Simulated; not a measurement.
Cr2As: pressure series

The parent structure is Cr$_{2}$As (space group P4/nmm, No. 129; ferrimagnetic).

```yaml
crystal:
  lattice:
    - [3.49949, 0.00000, 0.00000]
    - [0.00000, 3.49949, 0.00000]
    - [0.00000, 0.00000, 6.22099]
  atoms:
    - { symbol: Cr, position: [0.00000, 0.50000, 0.66862] }
    - { symbol: Cr, position: [0.50000, 0.00000, 0.33138] }
    - { symbol: Cr, position: [0.50000, 0.50000, 0.00000] }
    - { symbol: Cr, position: [0.00000, 0.00000, 0.00000] }
    - { symbol: As, position: [0.00000, 0.50000, 0.28244] }
    - { symbol: As, position: [0.50000, 0.00000, 0.71756] }
```

Cell and atoms are relaxed at each pressure.

The values are results of PBEsol (PAW, no spin-orbit coupling), not measurements.

Two rows of this table had their results exchanged by mistake.

```tsv
pressure	volume per atom (Å³)	shortest distance (Å)	band gap
pressure −2 GPa	12.11	2.358	zero
pressure −1 GPa	12.77	2.408	zero
pressure 0.3 GPa	12.68	2.401	zero
pressure 0.7 GPa	12.65	2.399	zero
pressure 1.5 GPa	12.60	2.395	zero
pressure 3 GPa	12.50	2.388	zero
pressure 5 GPa	12.38	2.379	zero
pressure 7.5 GPa	12.24	2.368	zero
pressure 10 GPa	12.84	2.413	zero
```

Which two?

The rows for pressure −2 GPa and pressure 10 GPa: the volume has to fall steadily with pressure, so 12.84 Å³ belongs to pressure −2 GPa and 12.11 Å³ to pressure 10 GPa.

The magnetic state is the one reached from the starting moments; the real material's order can differ, and small cells can't hold many antiferromagnetic ones. Load acts through the strain it causes; cell and atoms are relaxed under it. Stability against distortions was not tested. No other phases were tried under pressure. Seeded moments were not kept for the base.
